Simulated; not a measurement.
A 16-atom cell of (Ga,In)N started in the wurtzite structure, site fractions Ga 0.500, In 0.500, short-range order -0.17 in the first shell of the mixed sites (0 is random, a negative value favours unlike neighbours), space group P1 at the end. The mixed sublattice has 8 sites.

The mixing enthalpy is taken against the end members in the wurtzite type, relaxed in the same cell and mesh.

Level of theory: PBE (plane waves to 420 eV, PAW). Spin–orbit coupling is left out; PBE gaps are too small against experiment. Its k-point mesh 3×4×4, Fermi–Dirac width 0.01 eV.

```tsv
cell	energy at zero smearing (eV)
GaN	-33343.342
InN	-47852.958
GaInN2	-40597.548
```

**Question.** Work out the mixing enthalpy per mixed site and the interaction parameter Ω of a regular solution.

**Answer.** With x = 4/8 of the second end member, ΔH = [-40597.548 − 4/8 × (-33343.342) − 4/8 × (-47852.958)] / 8 = 75 meV against the separate end members. Ω = ΔH / x(1 − x) = 301 meV, which puts the top of the miscibility gap of this model at Ω / 2k = 1750 K.
